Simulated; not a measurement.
# (Zn,Sn)N: SnZnN2

A 32-atom cell of (Zn,Sn)N started in the wurtzite structure, site fractions Zn 0.500, Sn 0.500, short-range order 0.00 among the nearest mixed sites of the first mixed sublattice (0 is random, a negative value favours unlike neighbours), space group P1 at the end.

Method: PBE (plane waves to 420 eV, PAW). Spin–orbit coupling is left out. Its k-point mesh 4×4×2, Fermi–Dirac width 0.01 eV.

- volume per atom: 14.05 Å³
- N–Zn bonds (within 1.22 times the sum of covalent radii): 2.084 Å on average, from 1.949 to 2.334 (32)
- N–Sn bonds (within 1.22 times the sum of covalent radii): 2.109 Å on average, from 2.016 to 2.241 (32)
- PBE gap over the mesh and listed points off it: closed or nearly so

```yaml
crystal:
  lattice:
    - [6.87894, 0.00715, -0.00043]
    - [-3.43327, 5.94220, -0.00885]
    - [-0.00068, -0.01687, 10.99143]
  atoms:
    - { symbol: Zn, position: [0.15379, 0.32546, 0.01022] }
    - { symbol: Sn, position: [0.15882, 0.32963, 0.48066] }
    - { symbol: Sn, position: [0.14895, 0.82705, 0.00154] }
    - { symbol: Sn, position: [0.15811, 0.82718, 0.49467] }
    - { symbol: Zn, position: [0.67620, 0.34134, 0.01633] }
    - { symbol: Sn, position: [0.67186, 0.33552, 0.48286] }
    - { symbol: Zn, position: [0.67825, 0.83772, 0.00481] }
    - { symbol: Zn, position: [0.66911, 0.83287, 0.50017] }
    - { symbol: Zn, position: [0.34765, 0.17809, 0.22697] }
    - { symbol: Sn, position: [0.34022, 0.16958, 0.75776] }
    - { symbol: Sn, position: [0.34751, 0.67047, 0.23212] }
    - { symbol: Sn, position: [0.34335, 0.67203, 0.75996] }
    - { symbol: Zn, position: [0.83096, 0.16777, 0.23263] }
    - { symbol: Sn, position: [0.82685, 0.16175, 0.76224] }
    - { symbol: Zn, position: [0.82680, 0.66253, 0.23746] }
    - { symbol: Zn, position: [0.82589, 0.66504, 0.76013] }
    - { symbol: N, position: [0.16614, 0.32987, 0.19783] }
    - { symbol: N, position: [0.16871, 0.33536, 0.68289] }
    - { symbol: N, position: [0.16817, 0.83684, 0.19145] }
    - { symbol: N, position: [0.16758, 0.83201, 0.68856] }
    - { symbol: N, position: [0.67118, 0.33591, 0.20139] }
    - { symbol: N, position: [0.66733, 0.33420, 0.68231] }
    - { symbol: N, position: [0.67931, 0.84035, 0.18887] }
    - { symbol: N, position: [0.66729, 0.83187, 0.68782] }
    - { symbol: N, position: [0.33030, 0.16157, 0.43900] }
    - { symbol: N, position: [0.33230, 0.16869, 0.94341] }
    - { symbol: N, position: [0.33737, 0.67088, 0.43586] }
    - { symbol: N, position: [0.32987, 0.66440, 0.94581] }
    - { symbol: N, position: [0.82599, 0.15388, 0.43962] }
    - { symbol: N, position: [0.83097, 0.16864, 0.94560] }
    - { symbol: N, position: [0.83022, 0.67191, 0.43780] }
    - { symbol: N, position: [0.82294, 0.65960, 0.93927] }
```
